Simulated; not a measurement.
Band offsets of GaN less AlN at a (110) junction, both in the zinc blende type (AlN and GaN held in this type, which need not be the stable form) on the lattice of SiC, plain interfaces, from a 6/12 superlattice relaxed at PBE. Every level ran on that geometry; hybrids on coarser meshes.

Values marked by level come from PBE (plane waves to 420 eV, PAW); r2SCAN (plane waves to 500 eV, PAW); HSE06 (plane waves to 420 eV, PAW); HSE06 with spin-orbit coupling (plane waves to 420 eV, PAW). Geometries and values that name no level are of the first. Values not marked SOC have no spin–orbit coupling; PBE gaps are too small against experiment. Its k-point mesh 8×6×1, Fermi–Dirac width 0.01 eV. HSE06 ran on meshes of its own (6×5×6, 6×4×1, 6×4×5); its edges and gaps are taken over the mesh and over extra points off it, mostly where PBE has its edges.

```csv
level,valence offset (eV),conduction offset (eV),alignment
PBE,+0.99,-0.66,type I
r2SCAN,+1.05,-0.79,type I
"HSE06 edges, PBE line-up",…,…,…
HSE06,…,…,–
HSE06+SOC,…,…,…
```

Problem. Complete the blanks.

Solution. 
- HSE06 edges, PBE line-up, valence offset (eV): +1.08
- HSE06 edges, PBE line-up, conduction offset (eV): -0.53
- HSE06 edges, PBE line-up, alignment: type I
- HSE06, valence offset (eV): +1.04
- HSE06, conduction offset (eV): -0.56
- HSE06+SOC, valence offset (eV): +1.04
- HSE06+SOC, conduction offset (eV): -0.56
- HSE06+SOC, alignment: type I

Against the last row, PBE's valence offset differs by -0.05 eV and its conduction offset by -0.10 eV (PBE less that row).
